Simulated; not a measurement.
A calculation on TiS2 (P-3m1, No. 164, 9 atoms in the cell; start mp-2156) returned lattice constant a 3.415 Å, lattice parameter c 19.702 Å, cohesive energy 5.10 eV/atom.

Which level of theory produced these numbers?
A. PBEsol
B. LDA
C. PBE
D. PBE-D3(BJ)

C, PBE

The others give: LDA 3.315 Å, 16.320 Å, 6.13 eV/atom; PBE-D3(BJ) 3.361 Å, 16.569 Å, 5.48 eV/atom; PBEsol 3.351 Å, 16.923 Å, 5.55 eV/atom.

Unless a cell is named, each level is at its own relaxed cell (LDA 17.26, PBE 22.11, PBE-D3(BJ) 18.01, PBEsol 18.29 Å³/atom).

Caveats: the relaxation could not lower the start's symmetry, so the cell can be a saddle point above a distorted one (LDA, PBE-D3(BJ), PBEsol, PBE). The program's density-functional and Hartree–Fock values are scalar-relativistic unless marked +SOC, with PAW data made under PBE.

A start named mp-… is a Materials Project structure, which need not be a measured phase.
